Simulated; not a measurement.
**SnO2: response to strain**

Start from SnO₂ in the rutile structure (space group P4_2/mnm, No. 136; a = 4.769 Å, c = 3.212 Å). Axes: x, y, z lie along a, b, c of the conventional cell.

Strains are applied to the cell and any free atomic positions relax; under biaxial strain the out-of-plane vector relaxes too.

Method: PBEsol, PAW, cutoff 420 eV, spin-orbit coupling left out.

```tsv
biaxial strain, plane normal [001], relaxed out of plane (%)	band gap (eV)
0	0.92
0.6	?
1.2	0.82
1.8	0.77
2.4	0.73
3	0.69
```

Q: Fit E_g = E₀ + Dε (ε in %) to the rows shown and predict the withheld row.

A: Least squares on the printed values gives E₀ = 0.92 eV, D = -77.0 meV per % of strain (largest residual 0.01 eV); this predicts 0.87 eV, and the run gives 0.87 eV, in agreement.

No phonon test of stability was made.
